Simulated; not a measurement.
Defect: interstitial Cl in rock-salt AgCl, charge state -1. The step: a concerted move, in which Cl travels most; the atom moves 2.79 Å along (0.50, 0.00, 0.00) of the unit cell; the moving atom starts with neighbours 4 Ag at 2.54; 4 Cl at 3.13 Å and ends with 4 Ag at 2.54; 4 Cl at 3.13 Å. DFT values are from the program (plane-wave PAW, 420 eV unless said) in a cell of 64 host sites, spin-restricted, static, with no finite-size correction. The charge state is imposed; whether it is stable for some Fermi level was not computed. Sites that were not tried may lie lower. For the PBE band: the saddle point's order was not checked.

```csv
Level,Forward barrier (eV),Cost of the band or of the saddle's single point
"CHGNet universal potential (has no charge state), its own band",0.50,-
"PBE, one k-point at (0.250, 0.250, 0.250), band relaxed",0.19,around 5 core-hours (rough)
"PBE, a 2×2×2 k-point mesh shifted by half a step, same geometries",0.19,around 8 core-minutes (rough)
"r2SCAN at 500 eV, one k-point at (0.250, 0.250, 0.250), same geometries",___,about 4 core-minutes (a rough figure)
```

### Question
Fill in the missing entries.

### Answer

- r2SCAN at 500 eV, one k-point at (0.250, 0.250, 0.250), same geometries, Forward barrier (eV): 0.36

The program is a code for electronic structure.
